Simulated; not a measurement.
## CsCl-type KF (model structure): properties by level of theory

```
level (code)         lattice parameter a (Å)  formation enthalpy (eV/atom)
-------------------  -----------------------  ----------------------------
LDA                           3.084                        -2.864
PBE                           3.259                        -2.608
PBEsol                        3.176                        -2.634
PBE-D3(BJ)                    3.208                        -2.730
rVV10                         3.192                        -2.811
r²SCAN                        3.179                        -2.872
```

The program's density-functional and Hartree–Fock values are scalar-relativistic unless marked +SOC, with PAW data made under PBE.

The computed numbers hold no vibrational or temperature effects. Formation enthalpies are taken from bcc K and F₂ gas; a second code gives them about 0.08 eV per F atom lower, so small differences from other codes' values mean little.

A model structure was made by putting elements into a prototype or built by hand; it is no filed structure, need not be a known phase, and can be a saddle point held by its symmetry.

The program is a code for electronic structure.
